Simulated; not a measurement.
White tin (β-Sn), treated with PBEsol+SOC (PAW).

Run with plane-wave cutoff 520 eV, 20×20×20 k mesh, Fermi–Dirac smearing 0.05 eV, PAW data made under PBE.

Shape and atoms are relaxed at each volume.

Pressure at four volumes; x = ln(V/26.875 Å³). One pressure is withheld.

```json
[
 {"V (Å³/atom)": "25.800", "x": "-0.0408", "P (GPa)": "?"},
 {"V (Å³/atom)": "26.338", "x": "-0.0202", "P (GPa)": "1.19"},
 {"V (Å³/atom)": "26.875", "x": "0.0000", "P (GPa)": "0.00"},
 {"V (Å³/atom)": "27.950", "x": "0.0392", "P (GPa)": "-1.99"}
]
```

Pass a parabola P(x) through the three rows shown, estimate the bulk modulus and its pressure derivative near zero pressure, and predict the withheld pressure.

Slopes between the rows: (0.00 − (1.19))/(0.0000 − (-0.0202)) = -58.91 and (-1.99 − (0.00))/(0.0392 − (0.0000)) = -50.77 GPa. Their difference over the span 0.0594 is c = 8.14/0.0594 = 137.0 GPa, so P(x) = 1.19 + (-58.91)(x − (-0.0202)) + 137.0 (x − (-0.0202))(x − (0.0000)). At the middle row B = −dP/dx = −[-58.91 + 137.0 × 0.0202] = 56.1 GPa, and B′ = dB/dP = 2c/B = 4.9. At x = -0.0408 the parabola gives 2.52 GPa; the run gives 2.52 GPa. The Birch–Murnaghan fit to the energies at all volumes has B0 = 55.9 GPa and B′ = 4.8.

Measured, for comparison: bulk modulus 57.0 GPa (temperature not stated, not corrected to a static lattice; as tabulated in Chen et al. (2023), arXiv:2209.05059). Computed less measured: bulk modulus -1.9 %.

The program is a first-principles code.
